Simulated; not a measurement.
Carrier properties of C under load (space group R-3m)

```yaml
crystal:
  lattice:
    - [0.03085, 1.76635, 1.76635]
    - [1.76635, 0.03085, 1.76635]
    - [1.76635, 1.76635, 0.03085]
  atoms:
    - { symbol: C, position: [0.00032, 0.00032, 0.00032] }
    - { symbol: C, position: [0.24968, 0.24968, 0.24968] }
```

Level of theory: r2SCAN, rigid bands (plane waves, PAW, scalar-relativistic). Condition of this run: biaxial stress in (111) of 33 GPa (compression positive) (the target of the relaxation). Geometry: cell and atoms relaxed with PBEsol, then loaded as said.

The band gap is 4.39 eV. The electron conductivity mass (300 K, dilute) comes out as 0.39 mₑ and the hole conductivity mass (300 K, dilute) is 0.42 mₑ. The effective density of states N_c (300 K) is 5.7e19 cm⁻³. The effective density of states N_v (300 K) is 2.2e19 cm⁻³, the density-of-states mass, electrons comes out as 1.73 mₑ and the density-of-states mass, holes is 0.91 mₑ. The Seebeck coefficient, n-type 1e19 cm⁻³, 300 K is -366 μV/K and the best n-type power factor at 300 K for τ = 10 fs (along the Cartesian axis x, y or z, which are equal here but aren't principal axes; densities from 1e16 to 1e21 cm⁻³ tried, whether or not they can be reached) is 24 μW/(cm·K²) at 3e20 cm⁻³. The Seebeck coefficient, p-type 1e19 cm⁻³, 300 K comes out as 283 μV/K and the best p-type power factor at 300 K for τ = 10 fs (along x, y or z as well; densities from 1e16 to 1e21 cm⁻³ tried, whether or not they can be reached) is 9.5 μW/(cm·K²) at 3e20 cm⁻³.

Rigid bands; masses and Seebeck coefficients take one relaxation time τ for all states and one kind of carrier; polarons and phonon drag are left out. Spin-orbit coupling is left out. Geometry: cell and atoms relaxed with PBEsol.
